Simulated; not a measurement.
# What uniaxial strain ε_xx = −3.00 % does to BN

Consider BN (space group P6_3/mmc, No. 194; a = 2.5005 Å, c = 6.4117 Å; layered, stacked along the Cartesian z axis). Axes: x lies along a and z along c of the hexagonal cell.

The change: the cell is compressed by 3.00 % along x with no lateral relaxation, atoms relaxed at fixed cell.

Method: PBEsol-D3(BJ) (plane waves to 420 eV, PAW, without spin-orbit coupling). Γ-centred 15×15×5 mesh, Fermi–Dirac width 0.05 eV.

```csv
quantity,base,changed,shift
volume per atom,8.68 Å³,8.42 Å³,-0.26 Å³
space group,P6_3/mmc (No. 194),Cmcm (No. 63),–
shortest interatomic distance,1.444 Å,1.417 Å,-0.027 Å
energy relative to the base (free energy F),0 meV/atom,+23 meV/atom,+23 meV/atom
"pressure (mean of the normal stresses, compression positive)",0.00 GPa,12.27 GPa,+12.27 GPa
band gap,4.08 eV,4.02 eV,-0.065 eV
gap character,–,"indirect, k = (0.400, 0.267, 0) in the run's primitive reciprocal basis → Y",–
smallest direct gap,4.49 eV,4.56 eV,+0.07 eV
largest internal atomic displacement,–,0.030 Å,–
"stress (xx, yy, zz, yz, xz, xy; compression positive)",–,"(29.58, 7.21, 0.01, 0.00, 0.00, 0.00) GPa",–
```

Final structure:

```yaml
crystal:
  lattice:
    - [2.42545, 0.00000, 0.00000]
    - [-1.21272, 2.16546, 0.00000]
    - [0.00000, 0.00000, 6.41169]
  atoms:
    - { symbol: B, position: [0.67113, 0.34227, 0.25000] }
    - { symbol: B, position: [0.32887, 0.65773, 0.75000] }
    - { symbol: N, position: [0.34027, 0.68053, 0.25000] }
    - { symbol: N, position: [0.65973, 0.31947, 0.75000] }
```

No phonon test of stability was made. k-point labels follow each cell's own Brillouin zone.

The program is a quantum-chemistry and plane-wave code.
